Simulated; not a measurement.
Consider the formation energy of H_i in Ni (fcc, Fm-3m). Reaction: 32 Ni (fcc) + 1/2 H2 (gas) → cell A.

Cell A: a supercell of 32 sites of Ni (fcc, Fm-3m) with H off the lattice sites (6 Ni at 1.79 Å); spin state with PBE: parallel moments, net moment 19.5 μB a cell, k-point mesh 5×5×5.
```xyz
33
Lattice="7.0420 0.0000 0.0000 0.0000 7.0420 0.0000 0.0000 0.0000 7.0420" Properties=species:S:1:pos:R:3 pbc="T T T"
Ni    -0.0345     0.0000     0.0000
Ni    -0.0081     1.7686     1.7686
Ni     1.7605     0.0000     1.7950
Ni     1.7605     1.7950     0.0000
Ni    -0.0062     0.0000     3.5210
Ni    -0.0081     1.7686     5.2734
Ni     1.7605     0.0000     5.2470
Ni     1.7605     1.7666     3.5210
Ni    -0.0062     3.5210     0.0000
Ni    -0.0081     5.2734     1.7686
Ni     1.7605     3.5210     1.7666
Ni     1.7605     5.2470     0.0000
Ni    -0.0015     3.5210     3.5210
Ni    -0.0081     5.2734     5.2734
Ni     1.7605     3.5210     5.2753
Ni     1.7605     5.2753     3.5210
Ni     3.5555     0.0000     0.0000
Ni     3.5290     1.7686     1.7686
Ni     5.2815     0.0000     1.7666
Ni     5.2815     1.7666     0.0000
Ni     3.5271     0.0000     3.5210
Ni     3.5290     1.7686     5.2734
Ni     5.2815     0.0000     5.2753
Ni     5.2815     1.7620     3.5210
Ni     3.5271     3.5210     0.0000
Ni     3.5290     5.2734     1.7686
Ni     5.2815     3.5210     1.7620
Ni     5.2815     5.2753     0.0000
Ni     3.5225     3.5210     3.5210
Ni     3.5290     5.2734     5.2734
Ni     5.2815     3.5210     5.2799
Ni     5.2815     5.2799     3.5210
H      1.7605     0.0000     0.0000
```

Reference: Ni (fcc, Fm-3m), 32 atoms in the cell, the relaxed perfect crystal repeated, atoms not moved again; spin state with PBE: parallel moments, net moment 20.3 μB a cell, k-point mesh 5×5×5 on the run's own vectors.

Reference: an isolated H2 molecule (singlet) in a box of 11 × 11 × 13 Å.

Computed with an electronic-structure code (plane waves, PAW), its PAW set soft_1, cutoff 420 eV. The structures are at rest with PBE, within the held lattices. Neutral cells; Fermi-Dirac smearing of at most 0.10 eV in the solids, energies taken to zero width. Larger cells are relaxed from a start prepared with the learned potential CHGNet, on a coarser mesh till forces fall under 0.03 eV/Å, which some starts already meet. A dispersion term (D3(BJ), or D4 for r2SCAN) was computed beside these levels and is taken off wherever the name lacks it. Space groups of crystals are read within 0.01 Å. Nuclei at rest; no vibrational terms. The structures are the rest points that the relaxations reached, not proven lowest. Spin states are those reached from the starting moments, not proven ground states. Values are for these cell sizes. Mesh and cell size may move defect energies by 0.1 eV or more. Cell A has symmetry Pm-3m within 0.02 Å and got no random move, so less symmetric positions, which may lie lower, weren't tried.

**Question.** Estimate the value that PBE returns for this input.

**Answer.** 0.09 eV, for 32 Ni (fcc) + 1/2 H2 (gas) → cell A.

The program is a first-principles code.
